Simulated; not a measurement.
# How the band gap of wurtzite BN (high-pressure phase) moves with the method

No measured value is used here.

```
level (code)                 value (eV)  cell (Å³/atom)
---------------------  ----------------  --------------
PBE            5.22 (indirect)            5.85
PBE-D4                    5.20            5.88
r²SCAN         5.77 (indirect)            5.85
HSE06          6.54 (indirect)            5.85
Hartree–Fock  14.46 (indirect)            5.85
G0W0@PBE       7.22 (indirect)            5.91
```

Computed values are for a static lattice.  PBE-D4: the gap is read on the k mesh or supercell of the run alone and can be too large. Values are at cells taken from the literature, a slightly larger one for G0W0 than for the other levels; PBE-D4 is at the level's own relaxed cell. Cutoffs and k meshes differ between the levels. The program's density-functional and Hartree–Fock values are scalar-relativistic unless marked +SOC, with PAW data made under PBE.

The program is an electronic-structure code.
